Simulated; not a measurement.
## SiO2 (C222₁, No. 20, 12 atoms in the cell; start mp-7648; a measured phase of this formula has another space group): smallest direct gap on the k points sampled by level of theory

No measured value is used here.

```
level (code)                                 value (eV)
-------------------------------------------  ----------
dielectric-dependent PBEsol hybrid           …
HSE06                                     7.41
PBE0                                      8.17
```

Q: Some entries are withheld; supply them.

A: 
- dielectric-dependent PBEsol hybrid, value (eV): 10.20

Computed values are for a static lattice.  Values are at the PBEsol cell. The program's density-functional and Hartree–Fock values are scalar-relativistic unless marked +SOC, with PAW data made under PBE.

A start named mp-… is a Materials Project structure, which need not be a measured phase.
